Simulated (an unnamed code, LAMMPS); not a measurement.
Σ25 (001) twist, annealed from start 2, in Si (diamond structure)

Cell 19.34 × 19.34 × 28.67 Å, Si524, 524 atoms. Prepared with modified Tersoff potential of Kumagai et al. (Si.tersoff.mod) in LAMMPS: 40 ps at 1250 K, cooling over 40 ps and minimisation with the cell free along the normal, at the potential's lattice parameter; then scaled to the PBE one. 

Level of theory: PBE, support functions at accuracy medium on the grid of 420 eV (PAW; the unnamed code).

Basis: localised support functions (accuracy medium) on a full density matrix. k-points: zone centre alone; occupations: Fermi-Dirac, 0.020 eV; spin polarisation not allowed. No spin-orbit coupling.

Geometry partly relaxed: the largest remaining force component is 0.069 eV/Å.

- energy over the perfect crystal(s), per atom: 91 meV/atom
- boundary energy (mean of two; the reference samples k-space alike but not identically): 1.02 J/m²
- Kohn-Sham gap of the cell on its k-mesh: 0.19 eV
- weight of the highest filled level on the atoms near the boundaries: 0.79
- weight of the lowest empty level on the atoms near the boundaries: 0.78
- coordination (neighbours within 2.822 Å): 0.6 % 3-fold, 97.3 % 4-fold, 2.1 % 5-fold
- Si-Si bonds, mean ± spread: 2.381 ± 0.047 Å
- bond angles, mean ± spread: 109.1° ± 8.8°
- pressure: -0.38 GPa
- cost of the final run: around 30 core-minutes (rough), 13 SCF iterations, 12 GiB
